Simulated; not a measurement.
The parent structure is BaTe in the rock salt structure (space group Fm-3m, No. 225; a = 6.9414 Å).

It is then changed as follows: a hydrostatic pressure of 7.5 GPa.

Levels (PAW): PBEsol (420 eV, no spin-orbit coupling); PBEsol+SOC (420 eV, spin-orbit coupling included).

The geometry is relaxed with PBEsol.

| Property | Result |
|---|---|
| PBEsol valence-band top at Γ | 0.00, 0.00, 0.00 eV |
| PBEsol lowest conduction level above the VBM at special points | X 1.04 eV; U 2.34 eV; K 2.34 eV; Γ 2.79 eV |

Task: What does PBEsol+SOC give at this geometry for the valence-band top at Γ, lowest conduction level above the VBM at special points and hole mass?

Result: The valence-band top at Γ (three highest Kramers pairs, from the VBM) goes from 0.00, 0.00, 0.00 eV to 0.00, 0.00, -0.93 eV; the lowest conduction level above the VBM at special points changes from X 1.04 eV; U 2.34 eV; K 2.34 eV; Γ 2.79 eV to X 0.74 eV; U 2.05 eV; K 2.05 eV; Γ 2.47 eV; the hole mass (degenerate bands, along [100]) comes out as 0.16, 0.96 mₑ (at Γ). The threefold valence maximum splits by Δso ≈ 0.93 eV.

Single points use the geometry relaxed with PBEsol. Differences between runs with and without spin-orbit coupling are approximate. Spin-orbit coupling, missing from the scalar runs, can matter with Te. The levels and masses belong to the bands next to the band gap. Load acts through the strain it causes; cell and atoms are relaxed under it. Masses are band curvatures over ±0.01 Å⁻¹ around the edge. Whether these cells are dynamically stable was not tested. No other phases were tried under pressure.
